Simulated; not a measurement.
This concerns the surface energy of the Ru(0001) slab, the mean of its two faces. Reaction: 10 Ru (hcp) → cell A.

Cell A: a slab of Ru (hcp, P6₃/mmc) cut along (0001), 10 atoms, hexagonal cell of 2.72 Å (6.4 Å²), symmetry P-3m1, 19.2 Å thick under 16 Å of vacuum, in-plane vectors held at the crystal's; planes from bottom to top: Ru × 10; all atoms within 0.5 Å of the crystal's sites, so no reconstruction; spin state with PBE: run without spin, k-point mesh 20×20×1.
```yaml
crystal:
  lattice:
    - [2.72180, 0.00000, 0.00000]
    - [1.36090, 2.35714, 0.00000]
    - [0.00000, 0.00000, 35.41796]
  atoms:
    - { symbol: Ru, position: [0.66667, 0.66667, 0.22925] }
    - { symbol: Ru, position: [0.00000, 0.00000, 0.28749] }
    - { symbol: Ru, position: [0.66667, 0.66667, 0.34822] }
    - { symbol: Ru, position: [0.00000, 0.00000, 0.40915] }
    - { symbol: Ru, position: [0.66667, 0.66667, 0.46980] }
    - { symbol: Ru, position: [0.00000, 0.00000, 0.53020] }
    - { symbol: Ru, position: [0.66667, 0.66667, 0.59085] }
    - { symbol: Ru, position: [0.00000, 0.00000, 0.65178] }
    - { symbol: Ru, position: [0.66667, 0.66667, 0.71251] }
    - { symbol: Ru, position: [0.00000, 0.00000, 0.77075] }
```

Reference: Ru (hcp, P6₃/mmc), 2 atoms in the cell, a perfect crystal on lattice vectors that match the other cells'; spin state with PBE: run without spin, k-point mesh 20×20×11 on the run's own vectors.

Computed with an electronic-structure code (plane waves, PAW), its PAW set soft_1, cutoff 420 eV, 500 eV for r2SCAN. The structures are at rest with PBE, within the held lattices; other levels are single points on them. Neutral cells; Fermi-Dirac smearing of at most 0.10 eV in the solids, energies taken to zero width. The lattices are those relaxed with PBE, so at other levels the solids can be strained, which adds to the spread. A dispersion term (D3(BJ), or D4 for r2SCAN) was computed beside these levels and is taken off wherever the name lacks it. Nuclei at rest; no vibrational terms. Cells are local rest points, mostly with their start's symmetry. No correction for cell size.

**Question.** Give the value at the level r2SCAN.

**Answer.** 2.85 J/m², for 10 Ru (hcp) → cell A.

**Question.** What do PBE+D3(BJ) and r2SCAN+D4 give, and how wide is the spread of these three levels?

**Answer.** 
```json
[
 {"Functional": "PBE+D3(BJ)", "value (J/m²)": "3.45", "less r2SCAN": "0.60"},
 {"Functional": "r2SCAN+D4", "value (J/m²)": "3.09", "less r2SCAN": "0.24"}
]
```

These three levels, plain PBE not among them, span 0.60 J/m², from r2SCAN (2.85) to PBE+D3(BJ) (3.45).

The program is a quantum-chemistry and plane-wave code.
